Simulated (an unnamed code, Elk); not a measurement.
An unnamed-code input for a self-consistent single point of MoSeS (P1, 6 atoms in the cell) (DFT, PBEsol, plane waves, PAW files made with PBE):

Unnamed-code input:
```yaml
# MoSeS
crystal:
  lattice:
    - [19.398740, 0.000000, 0.000000]
    - [0.000000, 1.624485, 2.813980]
    - [0.000000, -1.624485, 2.813980]
  atoms:
    - { symbol: Mo, position: [0.000949, 0.579708, 0.543244] }
    - { symbol: Mo, position: [0.501485, 0.339627, 0.321073] }
    - { symbol: Se, position: [0.585141, 0.650919, 0.694674] }
    - { symbol: Se, position: [0.412870, 0.647086, 0.664972] }
    - { symbol: S, position: [0.077831, 0.233229, 0.208857] }
    - { symbol: S, position: [0.921724, 0.216011, 0.233761] }
kpoints:
  mp_grid:
    grid: [1, 7, 7]
hamiltonian:
  xc: pbesol
  pseudopotentials:
    paw: { folder: ./paw }
    kind: paw
scf:
  occupations:
    method: fixed
output:
  forces: true
  eigenvalues: true
  stress: true
```

Task: Give the Elk input for the same structure, mesh, smearing and functional.

Result: This is the input that was run; spellings and numerical settings could be chosen otherwise.

```
tasks
  0

xctype
  22

rgkmax
  7.0

rmtscf
  0.89

stype
  0

swidth
  0.0001

scale
  1.889726125

avec
   19.3987400000    0.0000000000    0.0000000000
    0.0000000000    1.6244850000    2.8139800000
    0.0000000000   -1.6244850000    2.8139800000

sppath
  'species/'

atoms
  3   : nspecies
  'Mo.in'   : spfname
  2   : natoms; atposl, bfcmt below
  0.0009490000  0.5797080000  0.5432440000    0.0 0.0 0.0
  0.5014850000  0.3396270000  0.3210730000    0.0 0.0 0.0
  'Se.in'   : spfname
  2   : natoms; atposl, bfcmt below
  0.5851410000  0.6509190000  0.6946740000    0.0 0.0 0.0
  0.4128700000  0.6470860000  0.6649720000    0.0 0.0 0.0
  'S.in'   : spfname
  2   : natoms; atposl, bfcmt below
  0.0778310000  0.2332290000  0.2088570000    0.0 0.0 0.0
  0.9217240000  0.2160110000  0.2337610000    0.0 0.0 0.0

ngridk
  1 7 7
```

Basis settings and potentials, where a program has them, do not carry over. This input uses DFT, PBEsol, all-electron FP-LAPW, Elk's shipped species files, default APW+lo basis.

The starting cell comes from a database of computed structures (which also holds hypothetical and non-ambient phases and stackings), without a prior relaxation at this level. For this run, on top of that: atoms moved at random.
